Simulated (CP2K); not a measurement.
**Convergence study of the k-point mesh for PtS₂ (P3m1, 3 atoms in the cell)**

```
PtS2
1.0
    3.52230     0.00000     0.00000
   -1.76115     3.05040     0.00000
    0.00000     0.00000     5.01480
Pt S
1 2
Cartesian
  0.00000   0.00000   0.05000
  0.00000   2.03360   1.15340
  1.76115   1.01680   3.86140
```

Level of theory: PBE, GPW, DZVP-MOLOPT-SR-GTH basis, GTH-PBE potentials (GTH_POTENTIALS) in CP2K.

Base settings: CUTOFF = 500 Ry; REL_CUTOFF = 50 Ry; SMEAR/METHOD = FERMI_DIRAC; ELECTRONIC_TEMPERATURE = 580.23 K; KPOINTS/SCHEME = MONKHORST-PACK 4 4 2; GAMMA_CENTERED = T; XC_FUNCTIONAL = PBE; Pt/BASIS_SET = DZVP-MOLOPT-SR-GTH-q18; Pt/POTENTIAL = GTH-PBE-q18; S/BASIS_SET = DZVP-MOLOPT-SR-GTH-q6.

Moved along: GAMMA_CENTERED.

The second cell is the first with its lattice scaled by 0.98.

Only quantities that move along the ladder and can be compared are tabulated.

The starting cell has typed, rounded lattice constants, without a prior relaxation at this level. Its lattice was rescaled by up to half a per cent. One atom was moved a little off its site on purpose. Spin-orbit coupling is off. Values carry the incompleteness of an atom-centred basis. In the base run, with a pressure of about 14 GPa the cell is away from its equilibrium volume at this level. In the base run, forces exceed 1 eV/Å.

| KPOINTS/SCHEME | free energy less the last step's (meV/atom) | energy of the compressed cell less the first (meV/atom) | pressure (GPa) | largest difference of a force vector from the last step's (eV/Å) | gap on the mesh (eV) |
|---|---|---|---|---|---|
| MONKHORST-PACK 2 2 1 | -334.24 | 88.83 | 7.77 | 1.536 | 1.702 |
| MONKHORST-PACK 2 2 2 | -260.67 | 102.27 | 9.62 | 1.563 | 1.724 |
| MONKHORST-PACK 3 3 2 | -32.97 | 129.41 | 13.39 | 0.143 | 0.959 |
| MONKHORST-PACK 4 4 2 | -6.96 | 131.37 | 13.68 | 0.098 | 1.052 |
| MONKHORST-PACK 4 4 3 | -5.06 | 130.61 | 13.58 | 0.052 | 0.916 |
| MONKHORST-PACK 5 5 3 | -1.78 | 132.08 | 13.78 | 0.020 | 1.217 |
| MONKHORST-PACK 6 6 4 | 0.84 | 132.56 | 13.85 | 0.003 | 0.905 |
| MONKHORST-PACK 7 7 4 | 0.73 | 132.40 | 13.83 | 0.001 | 0.800 |
| MONKHORST-PACK 8 8 5 | -0.02 | 132.28 | 13.81 | 0.001 | 0.948 |
| MONKHORST-PACK 9 9 6 | -0.05 | 132.28 | 13.81 | 0.000 | 0.917 |
| MONKHORST-PACK 10 10 6 | 0.01 | 132.29 | 13.81 | 0.000 | 0.768 |
| MONKHORST-PACK 11 11 7 | 0.01 | 132.29 | 13.81 | 0.000 | 0.708 |
| MONKHORST-PACK 13 13 8 | 0.00 | 132.29 | 13.81 | 0.000 | 0.750 |
| MONKHORST-PACK 14 14 9 | 0.00 | 132.29 | 13.81 | 0.000 | 0.736 |
| MONKHORST-PACK 15 15 10 | 0.00 | 132.29 | 13.81 | 0.000 | 0.736 |
| MONKHORST-PACK 17 17 11 | 0.00 | 132.29 | 13.81 | 0.000 | 0.694 |
| MONKHORST-PACK 19 19 12 | 0.00 | 132.29 | 13.81 | 0.000 | 0.738 |

Coarsest KPOINTS/SCHEME that holds the energy of the compressed cell less the first within 0.5 meV/atom of the last step, with all finer ones: MONKHORST-PACK 5 5 3; the step before is off by 1.7 meV/atom.

Coarsest KPOINTS/SCHEME that holds the forces within 0.01 eV/Å of the last step, with all finer ones: MONKHORST-PACK 6 6 4; the step before is off by 0.020 eV/Å.

The energy difference between the two cells stays within 1 meV/atom of the last step's from MONKHORST-PACK 5 5 3 on, the total only from MONKHORST-PACK 6 6 4 on: much of the error is common to both cells and cancels.

The gap on the mesh jumps up and down from mesh to mesh; it is no smooth measure of convergence.
